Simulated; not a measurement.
We consider LiAlO2 (R-3m, No. 166, 4 atoms in the cell; start mp-8001; a measured phase of this formula has another space group), described by LDA (PAW).

Run with plane-wave cutoff 520 eV, 14×14×14 k mesh, Fermi–Dirac smearing 0.01 eV, scalar-relativistic PAW data made under PBE.

Cell (relaxed at this level):

```
AlLiO2
1.0
    1.38590     0.80015     4.64662
   -1.38590     0.80015     4.64662
    0.00000    -1.60030     4.64662
Li Al O
1 1 2
Cartesian
  0.00000   0.00000   0.00000
  0.00000   0.00000   6.96993
  0.00000   0.00000   3.33689
  0.00000   0.00000  10.60296
```

Task: Give the computed band gap and bulk modulus B0.

Result: 
* **band gap**: 6.86 eV (on the SCF k mesh)
* **bulk modulus B0**: 154 GPa

Note: the relaxation could not lower the start's symmetry, so the cell can be a saddle point above a distorted one; the bulk modulus is −V dP/dV from two relaxed cells at ±2 % in volume.

The computed numbers hold no vibrational or temperature effects.

A start named mp-… is a Materials Project structure, which need not be a measured phase.
